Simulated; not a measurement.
Response to strain in HgSe

The reference is HgSe in the zinc blende structure (space group F-43m, No. 216; a = 6.2600 Å). Axes: x, y, z lie along the cube axes.

Strains are applied to the cell and any free atomic positions relax.

The values are results of PBE, no spin-orbit coupling, not measurements.

Candidates:
(a) tensor shear ε_xy = +1.14 %
(b) tensor shear ε_xy = +0.57 %
(c) tensor shear ε_xy = +2.00 %

Notes on the quantities. energy relative to the base: free energy F.

Question: Order them by energy relative to the base, lowest first.

Answer: (b) tensor shear ε_xy = +0.57 % (+0.3 meV/atom), (a) tensor shear ε_xy = +1.14 % (+1.1 meV/atom), (c) tensor shear ε_xy = +2.00 % (+3.3 meV/atom)

Whether these cells are dynamically stable was not tested. All final runs are without spin polarisation.
